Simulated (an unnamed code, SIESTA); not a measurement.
CoGa (P1, 2 atoms in the cell) computed with different codes at matched settings

Self-consistent single point. Both runs ended without magnetic moments.

```xyz
2
Lattice="2.8800 0.0000 0.0000 0.0000 2.8800 0.0000 0.0000 0.0000 2.8800" Properties=species:S:1:pos:R:3 pbc="T T T"
Ga     1.4308     1.5330     1.4064
Co     0.0092    -0.0930     0.0336
```

Shared settings, as the unnamed code writes them: kpoints.mp_grid.grid = 9 9 9; magnetization.spin_orbit = true; scf.occupations.method = gaussian; scf.occupations.width = 0.0073 Ry. Potentials and cutoffs stand in the table.

| code | model | pressure (GPa) | largest force (eV/Å) | cutoff |
|---|---|---|---|---|
| unnamed code | PBE with spin-orbit coupling, PAW files | 3.53 | 1.259 | default |
| SIESTA | GGA PBE with spin-orbit coupling, numerical atomic orbitals DZP, PseudoDojo PBE fully relativistic norm-conserving potentials (rewritten from UPF to PSML) | – | 1.351 | grid 350 Ry |

A dash marks a value that a program does not give, or that is left out as unsure.

The spread over the programs that give each value: largest force within 0.092 eV/Å.

SIESTA uses small atom-centred bases, whose incompleteness enters pressures, forces and empty levels differently from a plane-wave cutoff.

The starting cell has typed, rounded lattice constants, without a prior relaxation at this level. Its atoms were displaced at random from the sites of space group no. 221.

Keys are those of the unnamed code.
